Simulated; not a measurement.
LiH (Fm-3m), PBEsol, rigid bands: N_c = 2.48e19 cm⁻³ at 300 K and an electron conductivity mass of 0.276 mₑ.

**Question.** For 1e17 electrons per cm³ at 300 K, place the Fermi level, estimate the Seebeck coefficient of a parabolic band with constant τ, and give mobility and conductivity for τ = 5 fs.

**Answer.** The level lies k_BT ln(N_c/n) = 0.143 eV below the conduction-band minimum. S ≈ −(k_B/e)[ln(N_c/n) + 5/2] = -691 μV/K, against -691 μV/K from the full bands (mean over directions). μ = eτ/m = 31.9 cm²/(V·s) and σ = neμ = 0.510 S/cm. τ is assumed, not computed.

Band transport and this doping are assumed; polarons and phonon drag are left out. Spin-orbit coupling is left out.
